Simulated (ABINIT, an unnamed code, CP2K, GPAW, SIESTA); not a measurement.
# One structure in several programs: BN (P6_3mc, 4 atoms in the cell)

Band-structure calculation.

```
BN
1.0
    2.51640     0.00000     0.00000
   -1.25820     2.17926     0.00000
    0.00000     0.00000     4.16472
B N
2 2
Cartesian
  1.25820   0.72642   4.16355
  0.00000   1.45284   2.08119
  1.25820   0.72642   2.60411
  0.00000   1.45284   0.52176
```

Shared settings, as the unnamed code writes them: kpoints.mp_grid.grid = 10 10 6; scf.occupations.method = fixed. Potentials and cutoffs stand in the table.

```tsv
code	model	gap along the path (eV)	smallest direct gap (eV)	cutoff
unnamed code	PBE, default PAW files	5.14	8.46	default
CP2K	PBE, GPW, DZVP-MOLOPT-SR-GTH basis, GTH-PBE potentials (GTH_POTENTIALS)	5.22	8.47	grid 400 Ry
SIESTA	GGA PBE, numerical atomic orbitals DZP, PseudoDojo PBE standard norm-conserving potentials (rewritten from UPF to PSML)	5.22	8.56	grid 300 Ry
GPAW	PBE, GPAW PAW datasets PBE (gpaw-data 1.0.1)	5.13	8.46	900 eV
ABINIT	PBE, norm-conserving pseudopotentials (PseudoDojo nc-sr-05 PBE standard)	5.21	8.52	42 Ha
```

The spread over the programs that give each value: gap along the path within 0.09 eV; smallest direct gap within 0.10 eV.

CP2K and SIESTA use small atom-centred bases, whose incompleteness enters pressures, forces and empty levels differently from a plane-wave cutoff.

The starting cell comes from a database of computed structures (which also holds hypothetical and non-ambient phases and stackings), without a prior relaxation at this level. Its lattice was rescaled by a random factor within 2.5 % of one.

Left out of this page: Quantum ESPRESSO and FLEUR (not drawn, or without a comparable value).

Keys are those of the unnamed code.
